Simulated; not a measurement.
**What non-magnetic does to Ni**

The parent structure is Ni in the hcp (Mg type) structure (space group P6_3/mmc, No. 194; a = 2.4468 Å, c = 4.0174 Å; ferromagnetic).

It is then changed as follows: spin polarisation is switched off and the cell is relaxed again.

Method: PBEsol, no spin-orbit coupling. k-mesh 22×22×12 (Γ-centred); smearing 0.05 eV (Fermi–Dirac).

```tsv
quantity	base	changed	shift
volume per atom	10.41 Å³	10.37 Å³	-0.049 Å³
lattice parameter a	2.447 Å	2.439 Å	-0.008 Å
c/a ratio	1.642	1.650	+0.008
space group (of the atoms, moments ignored)	P6_3/mmc (No. 194)	P6_3/mmc (No. 194)	–
shortest interatomic distance	2.447 Å	2.439 Å	-0.008 Å
energy relative to the base (σ→0) (rounded to 0.01 eV)	0.00 eV/atom	+0.06 eV/atom	+0.06 eV/atom
band gap	zero	zero	–
```

The magnetic state is the one reached from the starting moments; the real material's order can differ, and small cells can't hold many antiferromagnetic ones. Stability against distortions was not tested. Spin-polarised in the final run: base; the other runs are not. This is not the structure that Ni has at room temperature and ambient pressure.
